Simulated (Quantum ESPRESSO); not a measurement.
A self-consistent single point of Si3Ru5 (Pbam, 16 atoms in the cell) with Quantum ESPRESSO.

Level of theory: PBEsol-D3(BJ) with three-body term, GBRV 1.5 ultrasoft (PBESOL) pseudopotentials (plane waves; Quantum ESPRESSO 7.5).

```
CELL_PARAMETERS angstrom
      5.24660     0.00000     0.00000
      0.00000     9.78204     0.00000
      0.00000     0.00000     4.02254
ATOMIC_POSITIONS crystal
  Si 0.00000 0.00000 0.00000
  Si 0.50000 0.50000 0.00000
  Si 0.37025 0.86361 0.50000
  Si 0.62975 0.13639 0.50000
  Si 0.87025 0.63639 0.50000
  Si 0.12975 0.36361 0.50000
  Ru 0.00000 0.50000 0.00000
  Ru 0.50000 0.00000 0.00000
  Ru 0.15747 0.77305 0.00000
  Ru 0.84253 0.22695 0.00000
  Ru 0.65747 0.72695 0.00000
  Ru 0.34253 0.27305 0.00000
  Ru 0.33414 0.60942 0.50000
  Ru 0.66586 0.39058 0.50000
  Ru 0.83414 0.89058 0.50000
  Ru 0.16586 0.10942 0.50000
```

Reference input (self-consistent single point, DFT, PBEsol, plane waves, GBRV 1.5 ultrasoft (PBESOL) pseudopotentials): ecutwfc = 40 Ry; ecutrho = 320 Ry; occupations = smearing; smearing = cold; degauss = 0.0099958 Ry; potentials = {Si: si_pbesol_v1.uspp.F.UPF, Ru: ru_pbesol_v1.2.uspp.F.UPF}; K_POINTS = automatic 6 3 7 1 1 1; conv_thr = 1e-10 Ry; mixing_beta = 0.5. This run's input differs from it in these lines:

```diff
@@ -16,2 +16,5 @@
    degauss = 0.0099958,
+   vdw_corr = 'grimme-d3',
+   dftd3_version = 4,
+   dftd3_threebody = .true.,
 /
```

Output, abridged:

```
     Self-consistent Calculation

     iteration #  1     ecut=    40.00 Ry     beta= 0.50

     negative rho (up, down):  7.402E-01 0.000E+00

     total energy              =   -1993.97185238 Ry
     estimated scf accuracy    <      18.49644616 Ry

     iteration #  2     ecut=    40.00 Ry     beta= 0.50

     negative rho (up, down):  7.341E-01 0.000E+00

     total energy              =   -1998.81187249 Ry
     estimated scf accuracy    <      11.32864397 Ry

     iteration #  3     ecut=    40.00 Ry     beta= 0.50

     negative rho (up, down):  7.338E-01 0.000E+00

     total energy              =   -2000.62375565 Ry
     estimated scf accuracy    <       2.73356067 Ry

   [... 11 blocks of this kind left out ...]

     iteration # 15     ecut=    40.00 Ry     beta= 0.50

     negative rho (up, down):  7.312E-01 0.000E+00

     total energy              =   -2000.96341682 Ry
     estimated scf accuracy    <          1.1E-10 Ry

     iteration # 16     ecut=    40.00 Ry     beta= 0.50

     negative rho (up, down):  7.312E-01 0.000E+00
     End of self-consistent calculation

     the Fermi energy is    19.7164 ev

!    total energy              =   -2000.96341682 Ry
     estimated scf accuracy    <          6.4E-12 Ry
     smearing contrib. (-TS)   =       0.00177384 Ry
     internal energy E=F+TS    =   -2000.96519066 Ry

     DFT-D3 Dispersion         =      -0.56391429 Ry

     convergence has been achieved in  16 iterations

     negative rho (up, down):  7.312E-01 0.000E+00

     Forces acting on atoms (cartesian axes, Ry/au):

     atom    1 type  1   force =     0.00000000    0.00000000    0.00000000
     atom    2 type  1   force =     0.00000000    0.00000000    0.00000000
     atom    3 type  1   force =    -0.00176682   -0.00288110    0.00000000
     atom    4 type  1   force =     0.00176682    0.00288110    0.00000000
   [... lines left out ...]
     Total force =     0.006974     Total SCF correction =     0.000007
   [... lines left out ...]

     negative rho (up, down):  7.312E-01 0.000E+00
          total   stress  (Ry/bohr**3)                   (kbar)     P=      -86.44
  -0.00061434   0.00000000   0.00000000          -90.37        0.00        0.00
   0.00000000  -0.00055211   0.00000000            0.00      -81.22        0.00
   0.00000000   0.00000000  -0.00059645            0.00        0.00      -87.74

   JOB DONE.
```

The run converged in 16 iterations. Against the reference run the pressure goes from -3.38 to -8.64 GPa and the largest force stays at 0.087 eV/Å.

The starting cell comes from a database of computed structures (which also holds hypothetical and non-ambient phases and stackings), without a prior relaxation at this level. Spin polarisation is off. With a pressure of about -9 GPa the cell is away from its equilibrium volume at this level.

Cost on one core of a shared machine: roughly 8 min.
